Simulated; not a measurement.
**What pressure 30 GPa does to BP**

Base system: BP in the zinc blende structure (space group F-43m, No. 216; a = 4.5483 Å).

Now apply this change: cell and atoms relaxed at a pressure of 30 GPa.

Level of theory: PBE (plane waves to 420 eV, PAW, without spin-orbit coupling), earlier PAW set. k-mesh 12×12×12 (Γ-centred); smearing 0.05 eV (Fermi–Dirac).

* **Volume per atom**: 10.21 Å³ (base 11.76 Å³)
* **Density**: 3.40 g/cm³ (base 2.95 g/cm³)
* **Lattice parameter a**: 4.338 Å (base 4.548 Å)
* **Shortest interatomic distance**: 1.879 Å (base 1.969 Å)
* **Enthalpy H = E + PV relative to the base's energy**: +2.04 eV/atom
* **Band gap**: 1.03 eV (base 1.25 eV)
* **Electron mass**: 2.4 mₑ along k, 0.23 mₑ across (off the special points) (base 1.3 mₑ along k, 0.23 mₑ across (off the special points))
* **Hole mass (degenerate bands, along [100])**: 0.24, 0.24, 0.41 mₑ (at Γ) (base 0.26, 0.26, 0.33 mₑ (at Γ))

Load acts through the strain it causes; cell and atoms are relaxed under it. Masses are band curvatures over ±0.01 Å⁻¹ around the edge. Along k means along the line from Γ to the band edge. No phonon test of stability was made. Competing high-pressure phases were not computed.

The program is a code for electronic structure.
